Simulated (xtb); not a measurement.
xtb 6.7.1, GFN1-xTB: Si(OMe)(OEt)(NH2)2 (CCO[Si](N)(N)OC), 20 atoms. The geometry is a generated start, not checked to be a minimum at this level.

```yaml
method: GFN1-xTB
"--acc": 1 (default)
"--etemp (K)": 300 (default)
detailed input (--input): "none: ANC optimiser, Lindh (1995) Hessian, microcycle=20, maxdispl=1.0, hlow=0.01 (default)"
basis_functions: 62
valence_electrons: 50
```

```xyz
20

C      3.2453    -0.2647     0.4095
C      1.8326    -0.6643     0.0108
O      0.9579     0.4098     0.2512
Si    -0.6630     0.3826     0.2138
N     -1.2828     1.9860     0.4279
N     -1.2608    -0.6966     1.4341
O     -1.0856    -0.1619    -1.2616
C     -2.3778    -0.3838    -1.7424
H      3.9350    -1.0728     0.1887
H      3.5452     0.6242    -0.1392
H      3.2834    -0.0409     1.4722
H      1.7919    -0.9207    -1.0534
H      1.5066    -1.5381     0.5842
H     -1.1271     2.6285    -0.3326
H     -1.0494     2.4476     1.2920
H     -2.2600    -0.7719     1.5337
H     -0.8434    -0.6271     2.3477
H     -2.9999     0.5067    -1.6149
H     -2.3021    -0.6231    -2.8045
H     -2.8458    -1.2197    -1.2174
```

The structure is relaxed from this start with --opt LEVEL for the levels crude, sloppy, loose, lax, normal, tight, vtight, extreme, once each. Up to the end of the extreme run atoms move by at most 1.4 Å along an axis.

Question: Choose the cheapest level whose final energy lies within 1 meV of that of extreme.

Answer: tight: 82 cycles against 94, ending 0.032 meV above.

```json
[
 {"level": "crude", "cycles": "14", "energy above the extreme run (meV)": "46", "gradient norm (eV/Å)": "0.40"},
 {"level": "sloppy", "cycles": "18", "energy above the extreme run (meV)": "34", "gradient norm (eV/Å)": "0.29"},
 {"level": "loose", "cycles": "29", "energy above the extreme run (meV)": "13", "gradient norm (eV/Å)": "0.14"},
 {"level": "lax", "cycles": "30", "energy above the extreme run (meV)": "13", "gradient norm (eV/Å)": "0.094"},
 {"level": "normal", "cycles": "39", "energy above the extreme run (meV)": "11", "gradient norm (eV/Å)": "0.042"},
 {"level": "tight", "cycles": "82", "energy above the extreme run (meV)": "0.032", "gradient norm (eV/Å)": "0.015"},
 {"level": "vtight", "cycles": "88", "energy above the extreme run (meV)": "0.010", "gradient norm (eV/Å)": "0.0071"},
 {"level": "extreme", "cycles": "94", "energy above the extreme run (meV)": "—", "gradient norm (eV/Å)": "0.0017"}
]
```
